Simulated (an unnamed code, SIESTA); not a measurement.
A SIESTA input for a self-consistent single point of TiAl (P4/mmm, 2 atoms in the cell) (DFT, GGA PBE, numerical atomic orbitals TZP, PseudoDojo PBE standard norm-conserving potentials (rewritten from UPF to PSML)):

```
# files in the folder: Ti.psml Al.psml (PseudoDojo PBE standard)
SystemName  TiAl
SystemLabel tial

NumberOfAtoms                2
NumberOfSpecies              2
%block ChemicalSpeciesLabel
  1 22 Ti
  2 13 Al
%endblock ChemicalSpeciesLabel
LatticeConstant              2.776178 Ang
%block LatticeVectors
     1.000000000    0.000000000    0.000000000
     0.000000000    1.000000000    0.000000000
     0.000000000    0.000000000    1.446738286
%endblock LatticeVectors
AtomicCoordinatesFormat      Ang
%block AtomicCoordinatesAndAtomicSpecies
     1.388089000    1.388089000    2.008201500  1
     0.000000000    0.000000000    0.000000000  2
%endblock AtomicCoordinatesAndAtomicSpecies

XC.functional                GGA
XC.authors                   PBE
PAO.BasisSize                TZP
PAO.EnergyShift              0.005 Ry
MeshCutoff                   400 Ry
%block kgrid.MonkhorstPack
   12   0   0  0.0
    0  12   0  0.0
    0   0   8  0.0
%endblock kgrid.MonkhorstPack
OccupationFunction           FD
ElectronicTemperature        100.0 meV

MaxSCFIterations             150
SCF.Mixer.Method             Pulay
SCF.Mixer.Weight             0.25
SCF.Mixer.History            8
SCF.DM.Tolerance             1.0E-04
Diag.ParallelOverK           true
WriteForces                  true
```

**Question.** Translate this input to the unnamed code.

**Answer.** One input that does it (others would too):

Unnamed-code input:
```yaml
# TiAl
crystal:
  lattice:
    - [2.77617800, 0.00000000, 0.00000000]
    - [0.00000000, 2.77617800, 0.00000000]
    - [0.00000000, 0.00000000, 4.01640300]
  atoms:
    - { symbol: Ti, position: [0.50000000, 0.50000000, 0.50000000] }
    - { symbol: Al, position: [0.00000000, 0.00000000, 0.00000000] }
kpoints:
  mp_grid: { grid: [12, 12, 8] }
hamiltonian:
  xc: pbe
  pseudopotentials: { paw: { folder: ./paw }, kind: paw }
scf:
  occupations: { method: fermi_dirac, width: 0.1 }
output:
  forces: true
  eigenvalues: true
  stress: true
```

Basis, cutoffs, solver keys and any potentials are the target program's own. This input uses DFT, PBE, plane waves, PAW files. Both were run: pressure 6.11 GPa in SIESTA and 5.97 in the unnamed code. The unnamed code's pressure is the one without its finite-basis correction.

On SIESTA: the starting cell comes from a database of computed structures (which also holds hypothetical and non-ambient phases and stackings), without a prior relaxation at this level. Its lattice was rescaled by a random factor within 2.5 % of one. Spin polarisation is off. Values carry the incompleteness of an atom-centred basis. With a pressure of about 6 GPa the cell is away from its equilibrium volume at this level.

On the unnamed code: the starting cell comes from a database of computed structures (which also holds hypothetical and non-ambient phases and stackings), without a prior relaxation at this level. Its lattice was rescaled by a random factor within 2.5 % of one. Spin polarisation is off. With a pressure of about 6 GPa the cell is away from its equilibrium volume at this level.
